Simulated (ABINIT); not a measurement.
# Input and output of a self-consistent single point for AlV2C (P6_3/mmc, 8 atoms in the cell) (ABINIT)

Computed with PBE, norm-conserving pseudopotentials (PseudoDojo nc-sr-05 PBE standard) (plane waves; ABINIT).

The input file:

```
# AlV2C, PseudoDojo nc-sr-05 PBE standard
pp_dirpath "./"
pseudos "Al.upf, V.upf, C.upf"
acell 5.4327640744 5.4327640744 24.6555572144
rprim
         1.0000000000   -0.0000000821    0.0000000000
        -0.4999999289    0.8660254449    0.0000000000
         0.0000000000    0.0000000000    1.0000000000
natom 8
ntypat 3
znucl 13 23 6
typat 1 1 2 2 2 2 3 3
xred
         0.3333333333    0.6666666667    0.2500000000
         0.6666666667    0.3333333333    0.7500000000
         0.3333333333    0.6666666667    0.5863800000
         0.6666666667    0.3333333333    0.4136200000
         0.6666666667    0.3333333333    0.0863800000
         0.3333333333    0.6666666667    0.9136200000
         0.0000000000    0.0000000000    0.0000000000
         0.0000000000    0.0000000000    0.5000000000
ecut 42
occopt 3
tsmear 0.1 eV
nband 42
kptopt 1
ngkpt 11 11 2
nshiftk 1
shiftk 0 0 0
nstep 50
toldfe 1.0e-09
prtwf 0
prtden 0
enunit 1
```

Output (repeated stretches shortened):

```
 Symmetries : space group P6_3/m m c (#194); Bravais hP (primitive hexag.)

 -outvars: echo values of preprocessed input variables --------
            acell      5.4327640744E+00  5.4327640744E+00  2.4655557214E+01 Bohr
             ecut      4.20000000E+01 Hartree
           enunit           1
              ixc     -101130
         kptrlatt       11    0    0      0   11    0      0    0    2
          kptrlen      4.93111144E+01
            natom           8
            nband          42
            ngfft          32      32     144
             nkpt          32
            nstep          50
             nsym          24
           ntypat           3
           occopt           3
            rprim      1.0000000000E+00 -8.2100000000E-08  0.0000000000E+00
                      -4.9999992890E-01  8.6602544490E-01  0.0000000000E+00
                       0.0000000000E+00  0.0000000000E+00  1.0000000000E+00
          spgroup         194
           toldfe      1.00000000E-09 Hartree
           tsmear      3.67493254E-03 Hartree
            typat      1  1  2  2  2  2  3  3
             xred      3.3333333333E-01  6.6666666667E-01  2.5000000000E-01
                       6.6666666667E-01  3.3333333333E-01  7.5000000000E-01
                       3.3333333333E-01  6.6666666667E-01  5.8638000000E-01
                       6.6666666667E-01  3.3333333333E-01  4.1362000000E-01
                       6.6666666667E-01  3.3333333333E-01  8.6380000000E-02
                       3.3333333333E-01  6.6666666667E-01  9.1362000000E-01
                       0.0000000000E+00 -1.8503717077E-17  0.0000000000E+00
                       0.0000000000E+00 -1.8503717077E-17  5.0000000000E-01
            znucl       13.00000   23.00000    6.00000

== DATASET  1 ==================================================================

 Real(R)+Recip(G) space primitive vectors, cartesian coordinates (Bohr,Bohr^-1):
 R(1)=  5.4327641 -0.0000004  0.0000000  G(1)=  0.1840684  0.1062719  0.0000000
 R(2)= -2.7163817  4.7049119  0.0000000  G(2)=  0.0000000  0.2125438  0.0000000
 R(3)=  0.0000000  0.0000000 24.6555572  G(3)=  0.0000000  0.0000000  0.0405588
 Unit cell volume ucvol=  6.3021269E+02 bohr^3
 Angles (23,13,12)=  9.00000000E+01  9.00000000E+01  1.20000000E+02 degrees

 getcut: wavevector=  0.0000  0.0000  0.0000  ngfft=  32  32 144
         ecut(hartree)=     42.000   => boxcut(ratio)=   2.00197

12 -101130 2 -1 1876                          pspcod,pspxc,lmax,lloc,mmax
     nproj     2     2     2

12 -101130 2 -1 1536                          pspcod,pspxc,lmax,lloc,mmax
     nproj     2     2     2

12 -101130 1 -1 1248                          pspcod,pspxc,lmax,lloc,mmax
     nproj     2     2     0

   4.75605238E+03                                ecore*ucvol(ha*bohr**3)

_setup2: Arith. and geom. avg. npw (full set) are    8192.773    8192.737

--- !BeginCycle
solver: {iscf: 7, nstep: 50, nline: 4, wfoptalg: 0, }
tolerances: {toldfe: 1.00E-09, }
...

     iter   Etot(hartree)      deltaE(h)  residm     vres2
 ETOT  1  -310.27886197115    -3.103E+02 1.975E-01 7.411E+03
 ETOT  2  -305.32498052427     4.954E+00 3.540E-01 3.095E+04
 ETOT  3  -311.92798513984    -6.603E+00 2.595E-02 8.462E+02
 ETOT  4  -312.05062035136    -1.226E-01 6.524E-02 1.719E+02
 ETOT  5  -312.06850018409    -1.788E-02 9.894E-03 2.430E+01
 ETOT  6  -312.07423960118    -5.739E-03 1.341E-02 4.263E+00
   [... 9 lines left out ...]
 ETOT 16  -312.07544168284    -7.817E-09 4.131E-03 1.615E-06
 ETOT 17  -312.07544168588    -3.034E-09 2.284E-03 9.893E-09
 ETOT 18  -312.07544168704    -1.166E-09 2.000E-03 3.417E-08
 ETOT 19  -312.07544168742    -3.812E-10 1.107E-03 1.001E-08
 ETOT 20  -312.07544168762    -1.988E-10 7.372E-04 1.266E-08

 At SCF step   20, etot is converged :
  for the second time, diff in etot=  1.988E-10 < toldfe=  1.000E-09

 Cartesian components of stress tensor (hartree/bohr^3)
  sigma(1 1)= -1.74037853E-04  sigma(3 2)=  0.00000000E+00
  sigma(2 2)= -1.74037855E-04  sigma(3 1)=  0.00000000E+00
  sigma(3 3)= -1.52272473E-04  sigma(2 1)=  9.34209475E-15

 ----iterations are completed or convergence reached----

 reduced coordinates (array xred) for    8 atoms
       0.333333333333      0.666666666667      0.250000000000
       0.666666666667      0.333333333333      0.750000000000
       0.333333333333      0.666666666667      0.586380000000
       0.666666666667      0.333333333333      0.413620000000
       0.666666666667      0.333333333333      0.086380000000
       0.333333333333      0.666666666667      0.913620000000
       0.000000000000     -0.000000000000      0.000000000000
       0.000000000000     -0.000000000000      0.500000000000
 cartesian forces (eV/Angstrom) at end:
    1     -0.00000000000000     0.00000000000000    -0.00000000000000
    2     -0.00000000000000     0.00000000000000    -0.00000000000000
    3     -0.00000000000000    -0.00000000000000    -0.06524187725766
    4     -0.00000000000000     0.00000000000000     0.06524187725766
    5     -0.00000000000000     0.00000000000000    -0.06524187725766
    6      0.00000000000000    -0.00000000000000     0.06524187725766
    7     -0.00000000000000    -0.00000000000000    -0.00000000000000
    8     -0.00000000000000    -0.00000000000000    -0.00000000000000
 frms,max,avg= 2.6634885E-02 6.5241877E-02   0.000E+00  0.000E+00  0.000E+00 e/A
 length scales=  5.432764074400  5.432764074400 24.655557214400 bohr
              =  2.874894927819  2.874894927819 13.047158942947 angstroms
 Fermi (or HOMO) energy (eV) =  11.11847   Average Vxc (eV)= -12.25275
 Eigenvalues (   eV  ) for nkpt=  32  k points:
 kpt#   1, nband= 42, wtk=  0.00413, kpt=  0.0000  0.0000  0.0000 (reduced coord)
 -53.26428  -53.26421  -53.20407  -53.20400  -27.32113  -27.31862  -26.97555  -26.97288
 -26.91778  -26.91778  -26.91773  -26.91773  -26.87919  -26.87919  -26.87914  -26.87914
  -1.59580   -1.50019    1.98006    2.60265    4.45015    5.49680    7.86979    7.86979
   7.87273    7.87273    8.09911    9.00122   10.09121   10.43890   10.86200   10.86200
  10.87808   10.87808   11.72635   11.72635   11.76612   11.76613   12.49409   12.49424
  12.54721   12.54725
 prteigrs : prtvol=0 or 1, do not print more k-points.

--- !EnergyTerms
comment             : Components of total free energy in Hartree
kinetic             :  1.31441967459096E+02
hartree             :  1.07129244734763E+02
xc                  : -5.23859645659909E+01
Ewald energy        : -1.82428091174941E+02
psp_core            :  7.54674166980179E+00
local_psp           : -3.26513337060088E+02
non_local_psp       :  3.13897494299644E+00
internal            : -3.12070463994363E+02
'-kT*entropy'       : -4.97769326031277E-03
total_energy        : -3.12075441687623E+02
total_energy_eV     : -8.49200463704097E+03
band_energy         : -3.09411206296294E+01
...

-Cartesian components of stress tensor (GPa)         [Pressure=  4.9069E+00 GPa]
- sigma(1 1)= -5.12036955E+00  sigma(3 2)=  0.00000000E+00
- sigma(2 2)= -5.12036960E+00  sigma(3 1)=  0.00000000E+00
- sigma(3 3)= -4.48001008E+00  sigma(2 1)=  2.74853871E-10

 Calculation completed.
```

The run converged in 20 iterations.

The starting cell comes from a database of computed structures (which also holds hypothetical and non-ambient phases and stackings), without a prior relaxation at this level. Its lattice was rescaled by a random factor within 2.5 % of one. Spin polarisation is off. With a pressure of about 5 GPa the cell is away from its equilibrium volume at this level.

Cost on one core of a shared machine: roughly 20 min.
